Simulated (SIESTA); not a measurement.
Worked example: self-consistent single point of WSi2 (P1, 3 atoms in the cell) in SIESTA

Method of the run: GGA PBE, numerical atomic orbitals TZP, PseudoDojo PBE standard norm-conserving potentials (rewritten from UPF to PSML) in SIESTA 5.4.2.

Input:

```
# files in the folder: Si.psml W.psml (PseudoDojo PBE standard)
SystemName  WSi2
SystemLabel siesta

NumberOfAtoms                3
NumberOfSpecies              2
%block ChemicalSpeciesLabel
  1 14 Si
  2 74 W
%endblock ChemicalSpeciesLabel
LatticeConstant              1.0 Ang
%block LatticeVectors
    -1.605000000    1.605000000    3.915000000
     1.605000000   -1.605000000    3.915000000
     1.605000000    1.605000000   -3.915000000
%endblock LatticeVectors
AtomicCoordinatesFormat      Ang
%block AtomicCoordinatesAndAtomicSpecies
     0.066740715    0.014607105    5.186768175  1
    -0.130610085    0.065164605    2.691104445  1
     0.063874185   -0.079773315   -0.047876535  2
%endblock AtomicCoordinatesAndAtomicSpecies

XC.functional                GGA
XC.authors                   PBE
PAO.BasisSize                TZP
PAO.EnergyShift              0.01 Ry
MeshCutoff                   300 Ry
%block kgrid.MonkhorstPack
    7   0   0  0.0
    0   7   0  0.0
    0   0   9  0.0
%endblock kgrid.MonkhorstPack
OccupationFunction           MP
OccupationMPOrder            0
ElectronicTemperature        1578.21 K

MaxSCFIterations             150
SCF.Mixer.Method             Pulay
SCF.Mixer.Weight             0.25
SCF.Mixer.History            8
SCF.DM.Tolerance             1.0E-05
Diag.ParallelOverK           true
WriteForces                  true
Charge.Mulliken              end
```

Output, abridged:

```
reinit: Reading from file input.fdf

reinit: System Name: WSi2
reinit: System Label: siesta

coor:   Atomic-coordinates input format  =     Cartesian coordinates
coor:                                          (in Angstroms)

siesta: Atomic coordinates (Bohr) and species
siesta:      0.12612   0.02760   9.80157  1        1
siesta:     -0.24682   0.12314   5.08545  1        2
siesta:      0.12070  -0.15075  -0.09047  2        3

siesta: System type = bulk

initatomlists: Number of atoms, orbitals, and projectors:      3    59    68

siesta: ******************** Simulation parameters ****************************
redata: Spin configuration                          = none
redata: Time-Reversal Symmetry                      = T
redata: Number of Atomic Species                    =        2
redata: Mesh Cutoff                                 =   300.0000 Ry
redata: Net charge of the system                    =     0.0000 |e|
redata: Min. number of SCF Iter                     =        0
redata: Max. number of SCF Iter                     =      150
redata: SCF convergence failure will abort job
redata: SCF mix quantity                            = Hamiltonian
redata: Mix DM or H after convergence               =   F
redata: Recompute H after scf cycle                 =   F
redata: Mix DM in first SCF step                    =   T
redata: No kicks to SCF
redata: DM Mixing Weight for Kicks                  =     0.5000
redata: Require Harris convergence for SCF          =   F
redata: Harris energy tolerance for SCF             =     0.000100 eV
redata: Require DM convergence for SCF              =   T
redata: DM tolerance for SCF                        =     0.000010
redata: Require EDM convergence for SCF             =   F
redata: EDM tolerance for SCF                       =     0.001000 eV
redata: Require H convergence for SCF               =   T
redata: Hamiltonian tolerance for SCF               =     0.001000 eV
   [... lines left out ...]
diag: Used triangular part                          = Lower
diag: Absolute tolerance                            =  0.100E-15
diag: Orthogonalization factor                      =  0.100E-05
diag: Memory factor                                 =  1.0000

superc: Internal auxiliary supercell:     7 x     7 x     9  =     441
superc: Number of atoms, orbitals, and projectors:   1323  26019  29988

                        Single-point calculation

superc: Internal auxiliary supercell:     7 x     7 x     9  =     441
superc: Number of atoms, orbitals, and projectors:   1323  26019  29988

outcell: Unit cell vectors (Ang):
       -1.605000    1.605000    3.915000
        1.605000   -1.605000    3.915000
        1.605000    1.605000   -3.915000

outcell: Cell vector modules (Ang)   :    4.525403    4.525403    4.525403
outcell: Cell angles (23,13,12) (deg):    138.4542    138.4542     60.2080
outcell: Cell volume (Ang**3)        :     40.3406
new_DM -- step:     1
Initializing Density Matrix...

Attempting to read DM from file... Failed...
DM filled with atomic data:

InitMesh: MESH = 40 x 40 x 32 = 51200
InitMesh: Mesh cutoff (required, used) =   300.000   322.841 Ry

stepf: Methfessel-Paxton step function
       Using Hermite-Gauss polynomials of order  0
        iscf     Eharris(eV)        E_KS(eV)     FreeEng(eV)     dDmax    Ef(eV) dHmax(eV)
   scf:    1    -2268.498903    -2290.757326    -2290.762165  1.834857 -3.160442 10.541864
   scf:    2    -2295.209938    -2293.910821    -2293.912478  0.171192 -3.817897  2.016066
   scf:    3    -2294.035004    -2293.986731    -2293.988246  0.033096 -3.920122  0.699654
   scf:    4    -2294.027074    -2294.009694    -2294.011343  0.028066 -3.963649  0.232173
   scf:    5    -2294.012007    -2294.011298    -2294.012900  0.012169 -4.000006  0.092665
   scf:    6    -2294.010706    -2294.011389    -2294.013035  0.003354 -3.987024  0.083285
   scf:    7    -2294.011723    -2294.011602    -2294.013232  0.001353 -3.992469  0.018209
   scf:    8    -2294.011621    -2294.011615    -2294.013243  0.000431 -3.994200  0.000440
   scf:    9    -2294.011616    -2294.011615    -2294.013243  0.000039 -3.994352  0.001150
   scf:   10    -2294.011614    -2294.011615    -2294.013243  0.000025 -3.994231  0.000446
   scf:   11    -2294.011615    -2294.011615    -2294.013243  0.000010 -3.994273  0.000005
   scf:   12    -2294.011615    -2294.011615    -2294.013243  0.000000 -3.994273  0.000002
SCF Convergence by DM+H criterion
max |DM_out - DM_in|         :     0.0000002352
max |H_out - H_in|      (eV) :     0.0000020881
SCF cycle converged after 12 iterations

Using DM_out to compute the final energy and forces

siesta: E_KS(eV) =            -2294.0116

siesta: E_KS - E_eggbox =     -2294.0116

siesta: Atomic forces (eV/Ang):
     1   -0.544322   -0.291834    0.418958
     2    2.134275   -1.437629   -1.976743
     3   -1.590470    1.731513    1.558848
   Tot   -0.000517    0.002051    0.001063
   Max    2.134275
   Res    1.454653    sqrt( Sum f_i^2 / 3N )
   Max    2.134275    constrained

Stress tensor Voigt[x,y,z,yz,xz,xy] (kbar):      -94.15     -105.37     -105.76      -25.84       38.07       44.33
(Free)E + p*V (eV/cell)    -2291.4510
Target enthalpy (eV/cell)    -2294.0132

siesta: Program's energy decomposition (eV):
siesta: Ebs     =      -537.389198
siesta: Eions   =      4126.022907
siesta: Ena     =      1305.843438
siesta: Ekin    =       648.128745
siesta: Enl     =       371.125611
siesta: Eso     =         0.000000
siesta: Edftu   =         0.000000
siesta: DEna    =        46.437911
siesta: DUscf   =         1.007334
siesta: DUext   =         0.000000
siesta: Ex      =      -498.089103
siesta: Ec      =       -42.442644
siesta: Exc     =      -540.531746
siesta: Eharris =     -2294.011615
siesta: Etot    =     -2294.011615
siesta: FreeEng =     -2294.013243

siesta: Atomic forces (eV/Ang):
siesta:      1   -0.544322   -0.291834    0.418958
siesta:      2    2.134275   -1.437629   -1.976743
siesta:      3   -1.590470    1.731513    1.558848
siesta: ----------------------------------------
siesta:    Tot   -0.000517    0.002051    0.001063

siesta: Stress tensor (static) (eV/Ang**3):
siesta:    -0.058766    0.027668    0.023761
siesta:     0.027668   -0.065768   -0.016127
siesta:     0.023761   -0.016127   -0.066010

siesta: Cell volume =         40.340551 Ang**3

siesta: Pressure (static):
siesta:                Solid            Molecule  Units
siesta:           0.00069176          0.00104065  Ry/Bohr**3
siesta:           0.06351454          0.09554800  eV/Ang**3
siesta:         101.76150909        153.08476577  kBar

mulliken: Atomic and Orbital Populations:

Species: Si
Atom  Qatom  Qorb
               3s      3s      3s      3py     3pz     3px     3py     3pz
               3px     3py     3pz     3px     3Pdxy   3Pdyz   3Pdz2   3Pdxz
               3Pdx2-y2
   1  4.337   0.604  -0.131   0.678   0.316   0.209   0.329  -0.176  -0.014
             -0.184   0.663   0.540   0.666   0.186   0.171   0.182   0.168

              0.128
   2  4.397   0.658  -0.149   0.681   0.275   0.162   0.293  -0.146  -0.008
             -0.155   0.693   0.546   0.682   0.191   0.168   0.196   0.164

              0.147

Species: W
Atom  Qatom  Qorb
               5s      6s      6s      6s      5py     5pz     5px     6py
               6pz     6px     5dxy    5dyz    5dz2    5dxz    5dx2-y2 5dxy
               5dyz    5dz2    5dxz    5dx2-y2 5dxy    5dyz    5dz2    5dxz
               5dx2-y2
   3 13.265   1.857   0.071  -0.208   0.460   1.945   1.946   1.946   0.229
              0.272   0.230   0.605   0.722   0.621   0.735   0.615  -0.021

             -0.133  -0.097  -0.145  -0.040   0.379   0.431   0.281   0.439

              0.126

mulliken: Qtot =       22.000

Mulliken Atomic Populations:
Atom #   charge [q] valence [e]  Species
     1    -0.337460    4.337460  Si
     2    -0.397113    4.397113  Si
     3     0.734574   13.265426  W
 Total     0.000000
```

The run converged in 12 iterations.

The starting cell has typed, rounded lattice constants, without a prior relaxation at this level. Its atoms were displaced at random from the sites of space group no. 139. Spin polarisation is off. Values carry the incompleteness of an atom-centred basis. With a pressure of about 10 GPa the cell is away from its equilibrium volume at this level. Forces in this geometry exceed 1 eV/Å.

Cost on one core of a shared machine: roughly 80 s.
